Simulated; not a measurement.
```
CELL_PARAMETERS angstrom
      3.28548     0.00000     0.00000
     -1.64274     2.84531     0.00000
      0.00000     0.00000    34.28000
ATOMIC_POSITIONS crystal
  Se 0.66667 0.33333 0.26396
  W  0.33333 0.66667 0.31308
  Se 0.66667 0.33333 0.36219
  Se 0.33333 0.66667 0.45091
  W  0.66667 0.33333 0.50000
  Se 0.33333 0.66667 0.54909
  Se 0.66667 0.33333 0.63781
  W  0.33333 0.66667 0.68692
  Se 0.66667 0.33333 0.73604
```

Methods: PBE+D3(BJ) (plane waves to 420 eV, PAW); PBE+D3(BJ) with spin-orbit coupling (plane waves to 420 eV, PAW). Geometries and values that name no level are of the first. Values not marked SOC have no spin–orbit coupling. Its k-point mesh 12×12×1, Fermi–Dirac width 0.01 eV. A dipole correction is on.

**Question.** Name the layers and their stacking, and give its gap.

**Answer.** 3 layers of WSe2, started at antiparallel, no shift (WSe2 trigonal-prismatic (1H); facing atoms over hollows or bridges).
- step of the vacuum level across the stack (top less bottom) = 0.00 eV
- PBE gap over the mesh and listed points off it = 1.10 eV, indirect (lowest direct gap 1.58 eV)
- valence and conduction edges under the vacuum level of the lower face = 4.83 and 3.72 eV
- PBE+SOC gap at the same geometry = 1.03 eV
